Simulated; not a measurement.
A structure of alpha-tellurene on alpha-tellurene off equilibrium:

```yaml
crystal:
  lattice:
    - [4.15842, 0.00000, 0.00000]
    - [-2.07921, 3.60130, 0.00000]
    - [0.00000, 0.00000, 28.65400]
  atoms:
    - { symbol: Te, position: [0.66667, 0.33333, 0.31409] }
    - { symbol: Te, position: [0.00000, 0.00000, 0.37825] }
    - { symbol: Te, position: [0.33333, 0.66667, 0.44241] }
    - { symbol: Te, position: [0.83333, 0.83333, 0.55758] }
    - { symbol: Te, position: [0.50000, 0.16667, 0.62174] }
    - { symbol: Te, position: [0.16667, 0.50000, 0.68589] }
```

All values below come from PBE+D3(BJ) (plane waves to 420 eV, PAW). No spin–orbit coupling. Its k-point mesh 9×9×1, Fermi–Dirac width 0.01 eV. A dipole correction is on.

Task: What forces act on the atoms (eV/Å, in the order given)?

Result: 
| atom | Fx | Fy | Fz |
|---|---|---|---|
| Te1 | -0.024 | -0.003 | 0.029 |
| Te2 | 0.020 | -0.003 | -0.022 |
| Te3 | -0.039 | -0.015 | 0.133 |
| Te4 | 0.043 | 0.025 | -0.127 |
| Te5 | -0.034 | -0.031 | 0.027 |
| Te6 | 0.033 | 0.027 | -0.040 |
